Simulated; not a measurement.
Formation energy of the bound charge states of Ga vacancy + O vacancy (V_Ga+V_O) in metastable alpha Ga2O3 (start: the Ga site; O 2.10 Å away; 120-site cell, 2×2×2 Γ-centred sampling) against the Fermi level, O-rich (Δμ(Ga) = -4.48 eV, Δμ(O) = 0.00 eV; only phases computed here count, gases as isolated molecules at 0 K). Method: PBE, PAW (plane waves to 420 eV).

Details: 120-site cell; 2×2×2 Γ-centred k-points; host gap 2.40 eV; charged states image-corrected; finite-size errors of tenths of an eV; flagged in the runs: a host whose relaxation on this sampling wasn't shown to rest.

```
E_F − E_VBM (eV)  q = +1  q = 0  q = −1
----------------  ------  -----  ------
0.00                3.86   4.09    4.69
0.30                4.16   4.09    4.39
0.60                4.46   4.09    4.09
0.90                4.76   4.09    3.79
1.20                5.06   4.09    3.49
1.50                5.36   4.09    3.19
1.80                5.66   4.09    2.89
2.10                5.96   4.09    2.59
2.40                6.26   4.09    2.29
```

Only the charges +1, 0 and −1 were run; more negative ones could lie lower near the conduction band. Crossings of the lowest lines among these three: (+1/0) at 0.23 eV; (0/−1) at 0.60 eV.
